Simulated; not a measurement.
Defect migration in zinc-blende AlSb: interstitial O, charge state -2. Computed with PBE, PAW (plane waves to 420 eV).

64-site cell at the relaxed PBE lattice, one k-point at (0.250, 0.250, 0.250), smearing 0.01 eV, spin-restricted, no finite-size correction. Energies are static. Spin-orbit coupling is left out. The charge state is imposed; whether it is stable for some Fermi level was not computed. Sites that were not tried may lie lower.

Barriers: single points on a 2×2×2 k-point mesh shifted by half a step at the bands' geometries.

The step: several atoms move together, Al the farthest (a rearrangement that moves the defect's centre by under 1 Å); the atom moves 0.84 Å along (0.07, -0.09, 0.07) of the unit cell; the moving atom starts with neighbours O at 1.87 Å and ends with O at 3.30; Sb at 2.68, 3 Sb at 2.70 Å.

Give the migration barrier of this step at the level PBE, PAW.

0.27 eV, the same both ways. At the saddle the moving atom has neighbours O at 1.97 Å. The check of the saddle point's order was inconclusive, and it lies on a symmetry element of the cell, where a band can be held.
